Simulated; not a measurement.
Base system: PbTiO$_{3}$ in the cubic perovskite structure (space group Pm-3m, No. 221; a = 3.9664 Å).

Structures relaxed with plane-wave PAW DFT at the PBE level (unnamed code 420 eV), no spin-orbit coupling.

Base:

Simulated powder pattern, Cu Kα1, λ = 1.54056 Å (kinematic, ideal powder, no thermal factors, no anomalous dispersion; the 14 strongest lines at most, above 2 %, up to 2θ = 90°):

```
2θ (°)  I/Imax (%)    hkl
------  ----------  -----
22.40           40  (100)
31.88          100  (110)
39.31           29  (111)
45.71           30  (200)
51.47           21  (210)
56.81           40  (211)
66.64           18  (220)
71.27           11  (300)
75.77           18  (310)
80.19           11  (311)
84.56          6.3  (222)
88.89          5.5  (320)
```

Now apply this change: Si replaces 50.0 % of the Pb, ordered in a cell of 10 atoms (starting symmetry P4/mmm) with cell and atoms relaxed within that symmetry. This is a hypothetical cell.

Starting cell:

```yaml
crystal:
  lattice:
    - [-3.91584, 0.00000, 0.00000]
    - [0.00000, -3.91584, 0.00000]
    - [0.00000, 0.00000, 7.83169]
  atoms:
    - { symbol: Pb, position: [0.00000, 0.00000, 0.00000] }
    - { symbol: Si, position: [0.00000, 0.00000, 0.50000] }
    - { symbol: Ti, position: [0.50000, 0.50000, 0.25000] }
    - { symbol: Ti, position: [0.50000, 0.50000, 0.75000] }
    - { symbol: O, position: [0.00000, 0.50000, 0.25000] }
    - { symbol: O, position: [0.00000, 0.50000, 0.75000] }
    - { symbol: O, position: [0.50000, 0.50000, 0.00000] }
    - { symbol: O, position: [0.50000, 0.50000, 0.50000] }
    - { symbol: O, position: [0.50000, 0.00000, 0.25000] }
    - { symbol: O, position: [0.50000, 0.00000, 0.75000] }
```

Q: Predict the new powder pattern.

A: 
Simulated powder pattern, Cu Kα1, λ = 1.54056 Å (kinematic, ideal powder, no thermal factors, no anomalous dispersion; the 14 strongest lines at most, above 2 %, up to 2θ = 90°):

| 2θ (°) | d (Å) | I/Imax (%) | hkl |
|---|---|---|---|
| 11.30 | 7.823 | 83 | (001) |
| 22.67 | 3.918 | 13 | (100) |
| 25.40 | 3.503 | 67 | (101) |
| 32.28 | 2.771 | 50 | (110) |
| 32.31 | 2.768 | 100 | (102) |
| 34.31 | 2.612 | 31 | (111) |
| 39.84 | 2.261 | 36 | (112) |
| 41.57 | 2.171 | 16 | (103) |
| 46.30 | 1.959 | 37 | (200) |
| 46.39 | 1.956 | 18 | (004) |
| 53.55 | 1.710 | 19 | (211) |
| 57.59 | 1.599 | 39 | (212) |
| 57.65 | 1.598 | 20 | (114) |
| 67.63 | 1.384 | 21 | (204) |

The indices refer to each structure's own conventional cell; one index is shown for lines that coincide. The space group is now P4/mmm (No. 123).

Each cell is one ordered arrangement of few atoms, which overstates ordering effects compared with a random alloy. Symmetry holds Si at the centre of the large 12-fold Pb site, though Si normally binds fewer, much closer O atoms, so a real compound would likely distort and show another pattern. No phonon test of stability was made. All final runs are without spin polarisation. Many cubic perovskites are stable only at high temperature; tilts and polar distortions were not tested. This is not the structure that PbTiO3 has at room temperature and ambient pressure.
